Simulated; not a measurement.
Take GaAs in the zinc blende structure (space group F-43m, No. 216; a = 5.6656 Å) as the base. Axes: x, y, z lie along the cube axes.

Method: r2SCAN, spin-orbit coupling left out, earlier PAW set.

Before the change:

```
Item                                    Result
-----------------------------  ---------------
Shortest interatomic distance         245.3 pm
Electron mass                  0.051 mₑ (at Γ)
```

One thing is altered: the cell is compressed by 1.08 % along x with no lateral relaxation; the atoms relax in the strained cell.

Question: How does this affect the shortest interatomic distance?

Answer: The shortest interatomic distance drops by 0.9 pm (245.3 pm → 244.4 pm).

Question: Predict the new energy relative to the base.

Answer: The energy increases by 1.0 meV/atom.

Question: What does the calculation give for the electron mass after the change?

Answer: The electron mass (principal values) changes from 0.051 mₑ (at Γ) to 0.055 mₑ (at Γ).

Question: What happens to the stress?

Answer: The stress (xx, yy, zz, yz, xz, xy; compression positive) amounts to (1.29, 0.57, 0.57, 0.00, 0.00, 0.00) GPa.

The levels and masses belong to the bands next to the band gap. Effective masses come from finite differences of ±0.01 Å⁻¹. One number stands for values within 4 % of each other. Stability against distortions was not tested.
